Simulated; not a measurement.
# PBE against PBEsol: BaHfO3, holes 1.0×10^22 cm⁻³

Start from BaHfO3 in the cubic perovskite structure (space group Pm-3m, No. 221; a = 4.2062 Å).

(Cell as relaxed with PBE.)

Levels (PAW): PBE (420 eV, spin-orbit coupling left out); PBEsol (420 eV, without spin-orbit coupling).

Each level relaxes its own structure.

```tsv
base	PBE	PBEsol
volume per atom	14.88 Å³	14.37 Å³
lattice parameter a	4.206 Å	4.158 Å
band gap	3.62 eV	3.58 eV
```

Perturbation: holes 1.0×10^22 cm⁻³, on a uniform background at fixed cell.

```json
[
 {"quantity": "gap between the host's bands", "PBE": "4.12 eV", "PBEsol": "…"},
 {"quantity": "Fermi level relative to the doped band's edge (positive inside the band; to 0.05 eV)", "PBE": "+0.25 eV", "PBEsol": "…"},
 {"quantity": "shift of the gap caused by the change", "PBE": "+0.49 eV", "PBEsol": "…"},
 {"quantity": "gap character", "PBE": "indirect, R → Γ", "PBEsol": "…"}
]
```

**Question.** Predict the PBEsol column.

**Answer.** 
- gap between the host's bands, PBEsol: 4.06 eV
- Fermi level relative to the doped band's edge (positive inside the band; to 0.05 eV), PBEsol: +0.20 eV
- shift of the gap caused by the change, PBEsol: +0.47 eV
- gap character, PBEsol: indirect, R → Γ

PBE's gap between the host's bands lies 0.06 eV above PBEsol's; the two agree on the gap character. Neither level is exact; PBEsol is the comparison here, not a measurement.

Charged cell with a jellium background: band edges are those of the host's band count, energies are not comparable with the neutral cell, and many-body gap narrowing is missing. With Hf present, leaving out spin-orbit coupling can change the band edges. No phonon test of stability was made. The base started in P4mm and relaxed to Pm-3m at this level.
